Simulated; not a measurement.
ZrS2 under a change: biaxial strain +2.00 %, plane normal [001], relaxed out of plane

Take ZrS$_{2}$ in the CdI2 type structure (space group P-3m1, No. 164; a = 3.635 Å, c = 5.720 Å; layered, stacked along the Cartesian z axis) as the base. Axes: x lies along a and z along c of the hexagonal cell.

It is then changed as follows: biaxial strain +2.00 %, plane normal [001], relaxed out of plane (Cartesian); in-plane vectors clamped, the third vector and the atoms free.

All numbers come from PBE-D3(BJ) (plane waves to 420 eV, PAW, without spin-orbit coupling). k-mesh 10×10×6 (Γ-centred); smearing 0.05 eV (Fermi–Dirac).

```csv
quantity,base,changed,shift
volume per atom,21.81 Å³,22.51 Å³,+0.693 Å³
space group,P-3m1 (No. 164),P-3m1 (No. 164),–
shortest interatomic distance,2.557 Å,2.572 Å,+0.015 Å
"pressure (mean of the normal stresses, compression positive)",0.0 kbar,-19.8 kbar,-19.8 kbar
band gap,0.66 eV,0.77 eV,+0.11 eV
gap character,"indirect, Γ → L","indirect, Γ → L",–
smallest direct gap,1.41 eV,1.28 eV,-0.125 eV
width of the top valence band,2.07 eV,2.02 eV,-0.05 eV
"valence-band top at Γ (three highest levels, from the VBM)","0.00, -0.24, -0.24 eV","0.00, -0.39, -0.39 eV",–
out-of-plane strain,–,-0.83 %,–
ratio −ε⊥/ε∥,–,0.41,–
mean in-plane stress (compression positive),–,-3.0 GPa,–
```

Whether these cells are dynamically stable was not tested.

The program is a first-principles code.
